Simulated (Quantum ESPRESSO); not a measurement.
# Sensitivity of a calculation on BeBr₂ (Ibam, 6 atoms in the cell) to its settings

```
CELL_PARAMETERS angstrom
     -2.86657     5.29006     2.77871
      2.86657    -5.29006     2.77871
      2.86657     5.29006    -2.77871
ATOMIC_POSITIONS crystal
  Be 0.25000 0.25000 0.00000
  Be 0.75000 0.75000 0.00000
  Br 0.11339 0.20952 0.32291
  Br 0.88661 0.79048 0.67709
  Br 0.38661 0.70952 0.09613
  Br 0.61339 0.29048 0.90387
```

Base run A: PBEsol, GBRV 1.5 ultrasoft (PBESOL) pseudopotentials (Quantum ESPRESSO), self-consistent single point.

Its settings: ecutwfc = 40 Ry; ecutrho = 200 Ry; occupations = smearing; smearing = gaussian; degauss = 0.00147 Ry; potentials = {Be: be_pbesol_v1.4.uspp.F.UPF, Br: br_pbesol_v1.4.uspp.F.UPF}; K_POINTS = automatic 5 5 5 0 0 0; conv_thr = 1e-08 Ry.

The starting cell comes from a database of computed structures (which also holds hypothetical and non-ambient phases and stackings), without a prior relaxation at this level.

ΔF is the free energy per atom less that of run A. A dash stands where there is no value to compare (another energy zero or no entropy term, no result, no spin, no clean gap, or a mesh too coarse for one). Total energies depend on the potentials, the functional and any Hubbard or dispersion term, so they are compared only between runs that share all of them.

Run A gave: pressure (GPa) -0.44; largest force (eV/Å) 0.125; gap on the mesh (eV) 5.138. At this conv_thr the largest force carries a leftover self-consistency error of some thousandths of an eV/Å, so changes of that size say nothing about the setting.

Runs:
- B: nbnd: default → 26
- C: pseudopotentials: {Be: be_pbesol_v1.4.uspp.F.UPF, Br: br_pbesol_v1.4.uspp.F.UPF} → {Be: be_pbe_v1.4.uspp.F.UPF, Br: br_pbe_v1.4.uspp.F.UPF}; input_dft: default → wc [Wu-Cohen GGA]
- D: vdw_corr: default → grimme-d3; dftd3_version: default → 4; dftd3_threebody: default → false [PBEsol-D3(BJ)]
- E: ecutrho: 200 Ry → 160 Ry
- F: K_POINTS: automatic 5 5 5 0 0 0 → automatic 5 5 5 1 1 1
- G: pseudopotentials: {Be: be_pbesol_v1.4.uspp.F.UPF, Br: br_pbesol_v1.4.uspp.F.UPF} → {Be: be_pbe_v1.4.uspp.F.UPF, Br: br_pbe_v1.4.uspp.F.UPF}; input_dft: default → vdw-df-ob86 [optB86b-vdW]
- H: mixing_beta: default → 0.4

Question: What does run D change against A?

Answer: The pressure goes from -0.44 to -1.36 GPa, the largest force goes from 0.125 to 0.111 eV/Å and the gap on the mesh stays at 5.138 eV.

Question: What does run G change against A?

Answer: The pressure goes from -0.44 to -0.13 GPa, the largest force goes from 0.125 to 0.131 eV/Å (too little to tell from the self-consistency error) and the gap on the mesh goes from 5.138 to 5.221 eV.

```tsv
run	ΔF (meV/atom)	pressure (GPa)	largest force (eV/Å)	gap on the mesh (eV)
A	0.00	-0.44	0.125	5.138
B	0.00	-0.44	0.121	5.138
C	–	-0.10	0.085	5.203
D	–	-1.36	0.111	5.138
E	-2.2	-0.24	0.126	5.150
F	0.00	-0.44	0.121	5.285
G	–	-0.13	0.131	5.221
H	0.00	-0.44	0.122	5.138
```
